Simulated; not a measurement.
System: MgO2H2 (P-3m1, No. 164). Method: PBEsol (plane waves, PAW).

Settings: plane-wave cutoff 520 eV, 12×12×8 k mesh (along the axes of the cell as run), Fermi–Dirac smearing 0.01 eV, scalar-relativistic PAW data made under PBE.

Shape and atoms are relaxed at each volume.

The direct gap at Γ against volume; x = 100 ln(V/7.875 Å³). One gap is withheld.

| V (Å³/atom) | x | gap (eV) |
|---|---|---|
| 7.560 | -4.08 | 4.605 |
| 7.717 | -2.03 | 4.487 |
| 7.875 | 0.00 | 4.374 |
| 8.032 | 1.97 | 4.265 |
| 8.190 | 3.92 | ? |

Fit a straight line to the rows shown, give the volume deformation potential and predict the withheld gap.

Means of the 4 rows: x̄ = -1.035, ȳ = 4.4328 eV. Σ(x − x̄)(y − ȳ) = -1.1434 and Σ(x − x̄)² = 20.363, so the slope is -0.0562 eV per unit of x, and dE_g/d ln V = -5.6 eV. At x = 3.92: 4.4328 + (-0.0562) × (3.92 − (-1.035)) = 4.154 eV. The run gives 4.160 eV, 0.006 eV above the line, as the curve bends the same way over all rows.

The program is an electronic-structure code.
